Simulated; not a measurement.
Structure of amorphous Sr18Ti18O54 (periodic cell):

```yaml
crystal:
  lattice:
    - [10.93598, -0.01813, -0.25991]
    - [-0.01813, 10.72381, -0.04738]
    - [-0.25991, -0.04738, 10.93518]
  atoms:
    - { symbol: Sr, position: [0.90997, 0.03282, 0.57250] }
    - { symbol: Sr, position: [0.48491, 0.05016, 0.00321] }
    - { symbol: Sr, position: [0.03625, 0.31709, 0.63473] }
    - { symbol: Sr, position: [0.86393, 0.91032, 0.21639] }
    - { symbol: Sr, position: [0.28054, 0.87223, 0.81255] }
    - { symbol: Sr, position: [0.64578, 0.74266, 0.91942] }
    - { symbol: Sr, position: [0.97969, 0.70079, 0.42083] }
    - { symbol: Sr, position: [0.66832, 0.78977, 0.51487] }
    - { symbol: Sr, position: [0.34770, 0.22668, 0.57494] }
    - { symbol: Sr, position: [0.08903, 0.11619, 0.91404] }
    - { symbol: Sr, position: [0.37675, 0.60900, 0.99466] }
    - { symbol: Sr, position: [0.49223, 0.49248, 0.33200] }
    - { symbol: Sr, position: [0.32452, 0.80021, 0.49174] }
    - { symbol: Sr, position: [0.33345, 0.21819, 0.21243] }
    - { symbol: Sr, position: [0.01620, 0.30866, 0.16974] }
    - { symbol: Sr, position: [0.99651, 0.62295, 0.99019] }
    - { symbol: Sr, position: [0.85107, 0.97177, 0.88446] }
    - { symbol: Sr, position: [0.81580, 0.55227, 0.72344] }
    - { symbol: Ti, position: [0.19652, 0.58455, 0.71122] }
    - { symbol: Ti, position: [0.99750, 0.77859, 0.72215] }
    - { symbol: Ti, position: [0.14541, 0.05181, 0.39326] }
    - { symbol: Ti, position: [0.55179, 0.38288, 0.05400] }
    - { symbol: Ti, position: [0.27893, 0.32723, 0.89882] }
    - { symbol: Ti, position: [0.70146, 0.19848, 0.37742] }
    - { symbol: Ti, position: [0.76470, 0.60604, 0.20201] }
    - { symbol: Ti, position: [0.56644, 0.33089, 0.79444] }
    - { symbol: Ti, position: [0.42494, 0.83107, 0.20554] }
    - { symbol: Ti, position: [0.56929, 0.00706, 0.70134] }
    - { symbol: Ti, position: [0.83348, 0.28764, 0.86637] }
    - { symbol: Ti, position: [0.50009, 0.01957, 0.38822] }
    - { symbol: Ti, position: [0.73832, 0.16849, 0.09108] }
    - { symbol: Ti, position: [0.85486, 0.40452, 0.40447] }
    - { symbol: Ti, position: [0.18022, 0.45334, 0.39975] }
    - { symbol: Ti, position: [0.48785, 0.58501, 0.66892] }
    - { symbol: Ti, position: [0.19817, 0.65800, 0.23685] }
    - { symbol: Ti, position: [0.15935, 0.88118, 0.08312] }
    - { symbol: O, position: [0.68482, 0.02133, 0.40014] }
    - { symbol: O, position: [0.23802, 0.48936, 0.85734] }
    - { symbol: O, position: [0.88277, 0.48936, 0.24892] }
    - { symbol: O, position: [0.91280, 0.42739, 0.90075] }
    - { symbol: O, position: [0.91844, 0.18253, 0.76771] }
    - { symbol: O, position: [0.87851, 0.75230, 0.84004] }
    - { symbol: O, position: [0.52356, 0.19041, 0.40857] }
    - { symbol: O, position: [0.40881, 0.41368, 0.11570] }
    - { symbol: O, position: [0.76808, 0.71815, 0.32721] }
    - { symbol: O, position: [0.31843, 0.03130, 0.42634] }
    - { symbol: O, position: [0.21821, 0.23467, 0.77281] }
    - { symbol: O, position: [0.55805, 0.48398, 0.90419] }
    - { symbol: O, position: [0.31347, 0.36010, 0.39097] }
    - { symbol: O, position: [0.03776, 0.59616, 0.75515] }
    - { symbol: O, position: [0.48816, 0.80718, 0.05732] }
    - { symbol: O, position: [0.11553, 0.14180, 0.52895] }
    - { symbol: O, position: [0.87600, 0.51476, 0.52168] }
    - { symbol: O, position: [0.62982, 0.66400, 0.70862] }
    - { symbol: O, position: [0.71113, 0.00708, 0.05487] }
    - { symbol: O, position: [0.45138, 0.01445, 0.22064] }
    - { symbol: O, position: [0.67699, 0.26339, 0.94583] }
    - { symbol: O, position: [0.37007, 0.65558, 0.21369] }
    - { symbol: O, position: [0.83271, 0.23764, 0.48460] }
    - { symbol: O, position: [0.36536, 0.66462, 0.75110] }
    - { symbol: O, position: [0.81410, 0.18110, 0.24649] }
    - { symbol: O, position: [0.49605, 0.94399, 0.56131] }
    - { symbol: O, position: [0.72727, 0.97178, 0.69547] }
    - { symbol: O, position: [0.62544, 0.51918, 0.14866] }
    - { symbol: O, position: [0.47184, 0.41084, 0.67224] }
    - { symbol: O, position: [0.19073, 0.74617, 0.98239] }
    - { symbol: O, position: [0.25228, 0.85399, 0.23506] }
    - { symbol: O, position: [0.13291, 0.14130, 0.25682] }
    - { symbol: O, position: [0.47257, 0.62808, 0.51266] }
    - { symbol: O, position: [0.05307, 0.73070, 0.19187] }
    - { symbol: O, position: [0.16233, 0.48946, 0.22161] }
    - { symbol: O, position: [0.50594, 0.92063, 0.82478] }
    - { symbol: O, position: [0.19497, 0.47319, 0.58492] }
    - { symbol: O, position: [0.04571, 0.93551, 0.76796] }
    - { symbol: O, position: [0.03710, 0.36692, 0.40168] }
    - { symbol: O, position: [0.25834, 0.99078, 0.00318] }
    - { symbol: O, position: [0.80441, 0.70181, 0.07827] }
    - { symbol: O, position: [0.52614, 0.17092, 0.72114] }
    - { symbol: O, position: [0.00966, 0.94596, 0.05291] }
    - { symbol: O, position: [0.02261, 0.93267, 0.39426] }
    - { symbol: O, position: [0.19213, 0.27936, 0.02487] }
    - { symbol: O, position: [0.58779, 0.23462, 0.14988] }
    - { symbol: O, position: [0.16452, 0.75018, 0.64741] }
    - { symbol: O, position: [0.72061, 0.35183, 0.73871] }
    - { symbol: O, position: [0.88968, 0.19118, 0.01200] }
    - { symbol: O, position: [0.68870, 0.38145, 0.36887] }
    - { symbol: O, position: [0.44193, 0.27310, 0.92268] }
    - { symbol: O, position: [0.19309, 0.63673, 0.40265] }
    - { symbol: O, position: [0.89358, 0.79355, 0.59201] }
    - { symbol: O, position: [0.50813, 0.82946, 0.35238] }
```

Methods: PBE, scalar-relativistic without spin-orbit coupling; r2SCAN, scalar-relativistic without spin-orbit coupling; HSE06, scalar-relativistic without spin-orbit coupling. Neutral PBE cell, which sets geometry, pressure and energy: sampling: a 2×2×2 Γ-centred mesh; Fermi-Dirac width 0.02 eV; no spin polarisation. Exact exchange is cut at the faces of this 11 Å cell, which leaves hybrid gaps a finite-size error.

Preparation: random packing, a CHGNet melt and quench, and a DFT relaxation. O atoms were pushed apart under 1.9 Å during the dynamics, to hinder bonds among them. The hot cell started wider than the set density and was brought back towards it in steps. It is the lowest in DFT energy of 4 quenches. It is a model cell: composition and starting density were chosen by hand, and all elements were melted together. No dispersion term was used. Its density started from a set value of 4.28 and ended at 4.28 g/cm³. Cooling (nominally 200 K/ps over its main leg) ran many orders faster than in experiment, which tends to leave more defects and strain. A cell of this size samples the disorder only roughly. The volume was held where the preparation left it and the shape relaxed.

### Question
Give the pressure, the energy against reference phases and the spacing of the highest filled and lowest empty levels.

### Answer

| Quantity | Result |
|---|---|
| Pressure on a 2×2×2 Γ-centred mesh | 4.45 GPa |
| Largest force and stress component on that mesh (the relaxation ran on the zone centre alone) | 0.03 eV/Å and 4.5 GPa |
| Energy relative to tetragonal SrTiO3 (lowest mix at this level among the phases computed, not always the ambient ones) | 12.6 kJ/mol of atoms |
| Level gap on a 2×2×2 Γ-centred mesh (PBE) | 3.12 eV |
| Level gap at the zone centre (PBE) | 3.12 eV |
| Level gap at the zone centre (r2SCAN) | 3.49 eV |
| Level gap at the zone centre (HSE06) | 4.70 eV |
| Distance between the nearest levels spread over more than a fifth of the atoms or a third of the atoms of their main element (six at least) (PBE, zone centre) | 3.32 eV |

### Question
At PBE and the zone centre, how localised are the states just below and above the Fermi level (participation number: the atoms over which a state spreads)?

### Answer
The highest filled state is spread over 5.9 atoms' worth, largest on O52, with weights by element (charge in smoothed Voronoi cells) O 0.95, Sr 0.03, Ti 0.02. The lowest empty state is spread over 9.2 atoms' worth, largest on Ti33, with weights by element (charge in smoothed Voronoi cells) Ti 0.73, O 0.24, Sr 0.03.

At PBE the levels at the filled edge of the gap are localised (band-tail or defect states).

Bonds are counted up to Sr-Sr 4.18 Å, Sr-Ti 3.65 Å, Sr-O 3.22 Å, Ti-Ti 3.12 Å, Ti-O 2.46 Å, O-O 1.58 Å. Two cations that share two anions don't count as bonded, nor two that share one unless they lie closer than Sr-Sr 4.07 Å, Sr-Ti 3.55 Å, Ti-Ti 3.04 Å.
